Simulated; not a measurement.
Start of a relaxation of Zn(O,S) alloy cell Zn4OS3 (wurtzite start), prepared with a machine-learned potential:

```
CELL_PARAMETERS angstrom
      7.42796     0.00000     0.00000
      0.00000     6.40906     0.00000
      0.00000     0.00000     6.04932
ATOMIC_POSITIONS crystal
  Zn 0.03057 0.31764 0.98543
  Zn 0.46943 0.31764 0.98543
  Zn 0.25000 0.87392 0.03755
  Zn 0.75000 0.82580 0.99390
  Zn 0.25000 0.12608 0.53755
  Zn 0.75000 0.17420 0.49390
  Zn 0.46943 0.68236 0.48543
  Zn 0.03057 0.68236 0.48543
  S  0.01934 0.32973 0.37376
  S  0.48066 0.32973 0.37376
  O  0.25000 0.84567 0.37706
  S  0.75000 0.82527 0.37711
  O  0.25000 0.15433 0.87706
  S  0.75000 0.17473 0.87711
  S  0.48066 0.67027 0.87376
  S  0.01934 0.67027 0.87376
```

Method: PBE (plane waves to 420 eV, PAW). Spin–orbit coupling is left out. Its k-point mesh 3×4×4, Fermi–Dirac width 0.01 eV.

Held fixed: nothing of the cell; free forces relaxed under 0.03 eV/Å.

### Question
What does it relax into, and how much energy is released?

### Answer
The energy falls by 0.036 eV, and the end has space group Pmc2_1, which the start had and the run cannot lower.

```
CELL_PARAMETERS angstrom
      7.46766     0.00000     0.00000
      0.00000     6.34927     0.00000
      0.00000     0.00000     6.02811
ATOMIC_POSITIONS crystal
  Zn 0.02911 0.31783 0.98470
  Zn 0.47089 0.31783 0.98470
  Zn 0.25000 0.87128 0.04310
  Zn 0.75000 0.82380 0.98617
  Zn 0.25000 0.12872 0.54310
  Zn 0.75000 0.17620 0.48617
  Zn 0.47089 0.68217 0.48470
  Zn 0.02911 0.68217 0.48470
  S  0.01855 0.32597 0.37540
  S  0.48145 0.32597 0.37540
  O  0.25000 0.84369 0.38200
  S  0.75000 0.82537 0.37255
  O  0.25000 0.15631 0.88200
  S  0.75000 0.17463 0.87255
  S  0.48145 0.67403 0.87540
  S  0.01855 0.67403 0.87540
```
